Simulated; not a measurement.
## Response to strain in Ir

Take Ir in the fcc (Cu type) structure (space group Fm-3m, No. 225; relaxed with 0.1 eV smearing) as the base.

```xyz
1
Lattice="0.0000 1.9059 1.9059 1.9059 0.0000 1.9059 1.9059 1.9059 0.0000" Properties=species:S:1:pos:R:3 pbc="T T T"
Ir     0.0000     0.0000     0.0000
```

Strains are applied to the cell and any free atomic positions relax.

The values are results of LDA (PAW; 420 eV plane waves; scalar-relativistic without spin-orbit coupling), not measurements.

Candidates:
(a) isotropic strain −3.00 %
(b) isotropic strain +0.50 %
(c) isotropic strain +1.00 %
(d) isotropic strain −2.50 %

Notes on the quantities. energy relative to the base: free energy F.

Order them by energy relative to the base, highest first.

(a) isotropic strain −3.00 % (+160 meV/atom), (d) isotropic strain −2.50 % (+109 meV/atom), (c) isotropic strain +1.00 % (+15 meV/atom), (b) isotropic strain +0.50 % (+3.9 meV/atom)

Whether these cells are dynamically stable was not tested. The final runs are not spin-polarised.
